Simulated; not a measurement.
The reference is CuAu (space group P4/mmm, No. 123; a = 2.869 Å, c = 3.645 Å; relaxed with 0.1 eV smearing). Axes: x, y, z lie along a, b, c of the conventional cell.

Method: PBE/PAW, scalar-relativistic without spin-orbit coupling.

Strains are applied to the cell and any free atomic positions relax.

One change was made to it. Results:

| quantity | base | after |
|---|---|---|
| shortest interatomic distance | 2.727 Å | 2.695 Å |
| energy relative to the base (free energy F) | 0 meV/atom | +3.2 meV/atom |

Question: What was done to the base?
A. tensor shear ε_xz = +1.71 %
B. tensor shear ε_xz = +0.29 %
C. tensor shear ε_xz = +1.14 %
D. tensor shear ε_xz = +0.86 %

Answer: A, tensor shear ε_xz = +1.71 %. For comparison, the energy relative to the base in the other runs: tensor shear ε_xz = +0.86 % gives +0.8 meV/atom; tensor shear ε_xz = +1.14 % gives +1.4 meV/atom; tensor shear ε_xz = +0.29 % gives +0.1 meV/atom.

Whether these cells are dynamically stable was not tested. All final runs are without spin polarisation.
